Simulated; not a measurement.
# Short convergence ladders for CaIr₂ (R3m, 6 atoms in the cell)

```
CELL_PARAMETERS angstrom
      0.00000     3.79002     3.79002
      3.79002     0.00000     3.79002
      3.79002     3.79002     0.00000
ATOMIC_POSITIONS crystal
  Ca 0.25381 0.25381 0.25381
  Ca 0.00000 0.00000 0.00000
  Ir 0.62500 0.62500 0.62500
  Ir 0.12500 0.62500 0.62500
  Ir 0.62500 0.62500 0.12500
  Ir 0.62500 0.12500 0.62500
```

Base method: PBEsol, default PAW files made with PBE (plane waves).

Base settings: basis.ecutwfc = 420 eV; kpoints.mp_grid.grid = 5 5 5; hamiltonian.xc = pbesol; hamiltonian.pseudopotentials = {kind: paw} (the program's default PAW files); scf.occupations.method = fermi_dirac; scf.occupations.width = 0.1 eV.

The count of work is k-points × plane waves × bands × iterations; it is no time. Core times come from one kind of shared machine, to one figure; runs under 30 s give none.

**The cutoff for other potential files**

Level: DFT, PBEsol, plane waves, harder PAW files (source: dft) made with PBE.

In this ladder: hamiltonian.pseudopotentials = {kind: paw, source: dft}.

The second cell is the first with its lattice scaled by 0.98.

The mesh stays at the base's, so the ladder's end is converged at best in this setting alone.

The first pressure column holds the program's estimate of the finite-basis (Pulay) stress, which hides part of the cutoff error; the other is without it.

Only quantities that move along the ladder and can be compared are tabulated.

| basis.ecutwfc | free energy less the last step's (meV/atom) | energy of the compressed cell less the first (meV/atom) | pressure (GPa) | pressure without the Pulay estimate (GPa) | largest difference of a force vector from the last step's (eV/Å) | count of work / last | core time / last (rough) |
|---|---|---|---|---|---|---|---|
| 280 eV | 40587.60 | -194.76 | -30.85 | -1952.12 | 0.031 | 0.095 | – |
| 340 eV | 6099.31 | -34.21 | 21.29 | -401.07 | 0.018 | 0.12 | – |
| 435 eV | 254.75 | -4.54 | -5.73 | -29.19 | 0.001 | 0.21 | – |
| 525 eV | 6.93 | -6.72 | -6.15 | -7.08 | 0.000 | 0.27 | 0.4 |
| 620 eV | 1.16 | -6.80 | -6.14 | -6.15 | 0.000 | 0.39 | 0.5 |
| 745 eV | 0.55 | -6.82 | -6.14 | -6.15 | 0.000 | 0.46 | 0.5 |
| 930 eV | 0.29 | -6.82 | -6.14 | -6.15 | 0.000 | 0.64 | 0.6 |
| 1240 eV | 0.00 | -6.82 | -6.14 | -6.15 | 0.000 | 1.0 | 1 |

Coarsest basis.ecutwfc that holds the forces within 0.02 eV/Å of the last step, with all finer ones: 340 eV, at 0.12 of the last step's count of work; the step before is off by 0.031 eV/Å.

Coarsest basis.ecutwfc that holds the free energy within 5 meV/atom of the last step, with all finer ones: 620 eV, at 0.39 of the last step's count of work; the step before is off by 6.9 meV/atom.

Coarsest basis.ecutwfc that holds the pressure within 0.5 GPa of the last step, with all finer ones: 435 eV, at 0.21 of the last step's count of work; the step before is off by 27 GPa.

The energy difference between the two cells stays within 1 meV/atom of the last step's from 525 eV on, the total only from 745 eV on: much of the error is common to both cells and cancels.

At the lowest cutoff the pressure without the Pulay estimate lies 1950 GPa under the last step's, the usual sign of Pulay stress in an incomplete plane-wave basis.

**The relaxed cell against the cutoff**

On CaIr2 (Fd-3m, 6 atoms in the cell): atoms on their sites.

In this ladder: relax = cell and atoms.

The mesh stays at the base's, so the ladder's end is converged at best in this setting alone.

Only quantities that move along the ladder and can be compared are tabulated.

```tsv
basis.ecutwfc	relaxed volume (Å³/atom)	relaxation steps
210 eV	17.049	20
250 eV	17.732	13
295 eV	17.539	12
355 eV	17.495	7
420 eV	17.493	5
505 eV	17.493	5
630 eV	17.492	5
840 eV	17.492	5
```

Coarsest basis.ecutwfc that holds the relaxed volume within 0.087 Å³/atom of the last step, with all finer ones: 295 eV; the step before is off by 0.24 Å³/atom.

At the lowest cutoff the cell relaxes to a volume 2.5 % smaller than at the highest. The program relaxes on a stress corrected for the finite basis.

On the base run: the starting cell comes from a database of computed structures (which also holds hypothetical and non-ambient phases and stackings), without a prior relaxation at this level. Its lattice was rescaled by up to half a per cent. One atom was moved a little off its site on purpose. Spin polarisation is off.

Keys are those of the program.
